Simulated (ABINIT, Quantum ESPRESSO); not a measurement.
An ABINIT input for a self-consistent single point of SnS2 (P1, 3 atoms in the cell) (DFT, PBE, plane waves, PAW (JTH v2.0 PBE PAW)):

```
# SnS2, JTH v2.0 PBE PAW
pp_dirpath "./"
pseudos "Sn.GGA_PBE-JTH.xml, S.GGA_PBE-JTH.xml"
acell 3*1.0
rprim
         6.9656589967    0.0000000000    0.0000000000
        -3.4828294984    6.0324385371    0.0000000000
         0.0000000000    0.0000000000   11.8084487980
natom 3
ntypat 2
znucl 50 16
typat 1 2 2
xcart
         0.0018354511    0.0057609788   11.7359213055
        -0.0218756521    4.0581118905    2.7138413196
         3.5028696993    1.9685656678    9.1671349708
ecut 571 eV
pawecutdg 1143 eV
occopt 3
tsmear 0.05 eV
nband 18
kptopt 1
ngkpt 7 7 4
nshiftk 1
shiftk 0 0 0
nstep 60
toldfe 1.0e-09
prtwf 0
prtden 0
enunit 2
```

Task: Write the same calculation as an input for Quantum ESPRESSO.

Result: One input that does it (others would too):

```fortran
&control
    calculation = 'scf'
    outdir = './work'
    pseudo_dir = './'
    tprnfor = .true.
    tstress = .true.
/
&system
    ibrav = 0
    nat = 3
    ntyp = 2
    ecutwfc = 55
    ecutrho = 330
    occupations = 'smearing'
    smearing = 'fermi-dirac'
    degauss = 0.0036749
/
&electrons
    conv_thr = 1.0d-9
/
ATOMIC_SPECIES
Sn   118.7100  Sn.pbe-dn-kjpaw_psl.1.0.0.UPF
S     32.0600  S.pbe-n-kjpaw_psl.1.0.0.UPF
CELL_PARAMETERS angstrom
   3.68606800     0.00000000     0.00000000
  -1.84303400     3.19222900     0.00000000
   0.00000000     0.00000000     6.24876200
ATOMIC_POSITIONS angstrom
Sn    0.00097128    0.00304858   -0.03837990
S    -0.01157610    2.14746033    1.43610298
S     1.85363882    1.04172009    4.85103892
K_POINTS automatic
7 7 4  0 0 0
```

Basis, cutoffs, solver keys and any potentials are the target program's own. This input uses DFT, PBE, plane waves, PSlibrary PAW (PBE) pseudopotentials.

The starting cell comes from a database of computed structures (which also holds hypothetical and non-ambient phases and stackings), without a prior relaxation at this level. Its lattice was rescaled by a random factor within 2.5 % of one. For this run, on top of that: atoms moved at random.
